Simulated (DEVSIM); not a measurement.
System: Pt/ZrO2/n-GaSb capacitor, at 300 K.

```tsv
layer (left to right)	material	thickness (nm)	Nd (cm⁻³)
1	ZrO2	3.20	-
2	GaSb	2300	6.7e16
```

Metal gate on the left, work function 5.6 eV. Fixed charge at the semiconductor interface 1.9e11 cm⁻² (in units of +e); no interface traps.

The device is made up for the run: typed textbook-type constants, with dimensions and the other settings drawn at random. Values at 300 K.

| parameter | ZrO2 | GaSb |
|---|---|---|
| gap (eV) | 5.7 | 0.726 |
| affinity (eV) | 2.6 | 4.06 |
| permittivity | 25 | 15.7 |
| Nc (cm⁻³) | - | 2.1e17 |
| Nv (cm⁻³) | - | 1.8e19 |

DEVSIM, 1D Poisson equation in equilibrium, Boltzmann statistics, complete ionisation; no quantum confinement or tunnelling. Metal contacts follow the ideal Schottky-Mott rule: no Fermi-level pinning, no interface dipoles.

The fixed charge was swept, all else fixed.

```tsv
fixed charge (cm^-2)	threshold voltage (band bending 2φF) (V)
-9.41e12	1.16
-4.61e12	1.05
1.9e11	0.94
4.99e12	0.82
9.79e12	0.71
```

From the first row to the last the threshold voltage (band bending 2φF) goes from 1.16 to 0.71.
